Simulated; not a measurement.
AlP under load (space group I-4m2), PBE with spin-orbit coupling, rigid bands. Condition of this run: uniaxial stress along [001] of -7 GPa (compression positive) (the target of the relaxation). Band gap 1.31 eV, N_c = 1.30e19 cm⁻³ and N_v = 4.13e19 cm⁻³ at 300 K, conductivity masses along x (a = (0.00, 2.67, 2.93) Å; b = (2.67, 0.00, 2.93) Å; c = (2.67, 2.67, 0.00) Å) of 0.419 mₑ (electrons) and 0.412 mₑ (holes). Take k_BT = 0.02585 eV.

**Question.** A film of it is 8 nm thick, with its normal along the direction named. Estimate the confinement energies in an infinite well.

**Answer.** ħ²π²/(2m t²) = 0.376 eV·nm²/(m/mₑ × t²) gives 14.0 meV for electrons and 14.3 meV for holes, so the gap would widen to about 1.34 eV. Finite barriers and nonparabolic bands lower this, and with several valleys or bands the heaviest mass along the normal sets the lowest level, not this average.

**Question.** Find the intrinsic carrier density and the intrinsic Fermi level.

**Answer.** n_i = √(N_c N_v) exp(−E_g/2k_BT) = 2.32e19 × exp(−25.34) = 2.3e8 cm⁻³. The level lies (k_BT/2) ln(N_v/N_c) = 15 meV from mid-gap (positive towards the conduction band). Each 0.1 eV added to the gap lowers n_i by a factor of 6.9.

**Question.** What built-in voltage has an abrupt junction with N_A = 1e17 and N_D = 1e17 cm⁻³, all dopants ionised?

**Answer.** V_bi = E_g/e − (k_BT/e) ln(N_c N_v/(N_A N_D)) = 1.31 − 0.02585 × 10.89 = 1.03 V, for the computed gap.

Rigid bands with the computed gap; masses take one relaxation time for all states. Geometry: cell and atoms relaxed with PBEsol.
